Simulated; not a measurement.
**LiNbO3: point defects**

The parent structure is a 10-atom supercell of LiNbO3 (space group R3c, No. 161; a = 5.137 Å, c = 13.887 Å (hexagonal axes)) at its relaxed geometry.

One neutral defect a cell, atoms relaxed at fixed cell.

Computed with Kohn–Sham DFT with the r2SCAN functional, run with PAW and 500 eV plane waves, no spin-orbit coupling, earlier PAW set.

| change | pressure | largest displacement of a host atom from its site in the perfect cell |
|---|---|---|
| perfect supercell | 0.0 GPa | – |
| Nb vacancy | 4.5 GPa | 0.54 Å |
| H interstitial (started 1.74 Å from the nearest host atom) | 1.7 GPa | 0.10 Å |
| Nb on a Li site (antisite) | 9.5 GPa | 0.17 Å |
| Cu on a Nb site | ? | ? |
| Zr on a Nb site | 6.4 GPa | 0.28 Å |

Problem. Complete the table.

Solution. 
- Cu on a Nb site, pressure: -7.3 GPa
- Cu on a Nb site, largest displacement of a host atom from its site in the perfect cell: 0.13 Å

The H interstitial came to rest on the threefold axis without forming an O–H bond; hydrogen in oxides usually binds to an oxygen, so its row belongs to this site only. In so small a cell the defect repeats every few ångströms: this is an ordered compound, not a dilute defect. With Cu on a Nb site, Cu keeps a moment of about 0.6 μB, which opposite moments elsewhere in the cell cancel; another magnetic solution may exist. No Hubbard U is applied and the magnetic state is the run's own (Li2NbCuO6 without a net moment); other magnetic orders, such as Cu and the opposite moments aligned in this same cell, were not tried and can change the pressure and displacements.
